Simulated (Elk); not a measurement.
Short convergence ladders for Cu (Fm-3m, 1 atom in the cell)

```xyz
1
Lattice="0.0000 1.8104 1.8104 1.8104 0.0000 1.8104 1.8104 1.8104 0.0000" Properties=species:S:1:pos:R:3 pbc="T T T"
Cu     0.0000     0.0000     0.0000
```

Base method: PBE, all-electron FP-LAPW, Elk's shipped species files, APW+lo basis with extra local orbitals in Elk.

Base settings: xctype = 20; rgkmax = 7.5; stype = 3; swidth = 0.00367493 Ha; ngridk = 10 10 10; gmaxvr = 14 1/bohr; nxlo = 2; lorbcnd = true; lmaxi = 2.

**The width of Gaussian smearing**

In this ladder: stype = 0; ngridk = 16 16 16.

Narrow widths need finer meshes than wide ones, so the last steps can hold mesh noise.

Only quantities that move along the ladder and can be compared are tabulated; pressure and forces are left out, as mesh noise rules them at narrow widths.

| swidth | total energy (no entropy term) less the last step's (meV/atom) |
|---|---|
| 0.0367493 Ha | 97.35 |
| 0.0183747 Ha | 18.39 |
| 0.0110248 Ha | 6.92 |
| 0.00734986 Ha | 2.93 |
| 0.00367493 Ha | 0.74 |
| 0.00183747 Ha | 0.00 |

Widest swidth that holds the total energy (no entropy term) within 5 meV/atom of the last step, with all finer ones: 0.00734986 Ha; the step before is off by 6.9 meV/atom.

**The SCF threshold**

Moved along: epsengy.

The mesh stays at the base's, so the ladder's end is converged at best in this setting alone.

Only quantities that move along the ladder and can be compared are tabulated.

```tsv
epspot	free energy less the last step's (meV/atom)
3.7e-05 Ha	-1.95
3.7e-06 Ha	-0.25
3.7e-07 Ha	0.04
3.7e-08 Ha	0.00
3.7e-09 Ha	0.00
```

Coarsest epspot that holds the free energy within 0.5 meV/atom of the last step, with all finer ones: 3.7e-06 Ha; the step before is off by 2.0 meV/atom.

On the base run: the starting cell has typed, rounded lattice constants, without a prior relaxation at this level. Its lattice was rescaled by up to half a per cent. Spin polarisation is off. Values depend on the basis (sphere radii, cutoffs, local orbitals), which need not be converged.

Left out of this page: 2 runs of the series outside the window shown, repeating another row's setting, or not comparable; 5 runs of the series failed or unconverged.
